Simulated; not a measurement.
Base system: AlN in the zinc blende structure (space group F-43m, No. 216).

```xyz
2
Lattice="0.0000 2.2016 2.2016 2.2016 0.0000 2.2016 2.2016 2.2016 0.0000" Properties=species:S:1:pos:R:3 pbc="T T T"
N      3.3024     3.3024     3.3024
Al     0.0000     0.0000     0.0000
```

Cartesian axes are those of the cell as printed.

Method: PBE/PAW, no SOC.

Now apply this change: tensor shear ε_xy = −2.45 % (engineering shear γ = -0.0490); the atoms relax in the strained cell.

Task: Predict the stress tensor and what it implies for the stiffness.

Result: Stress of the strained cell less that of the base (GPa, compression positive):
```
   0.32    8.74    0.00
   8.74    0.32    0.00
   0.00    0.00   -0.13
```

Then −Δσ/γ with γ = 2ε = -0.0490 gives secant stiffness values (nonlinear terms included at this strain): C66 ≈ 178 GPa.

As a check, the harmonic strain energy −½ V₀ Δσ:ε is 14 meV/atom; the computed energy rise is 14 meV/atom.

No phonon test of stability was made. This is not the structure that AlN has at room temperature and ambient pressure.
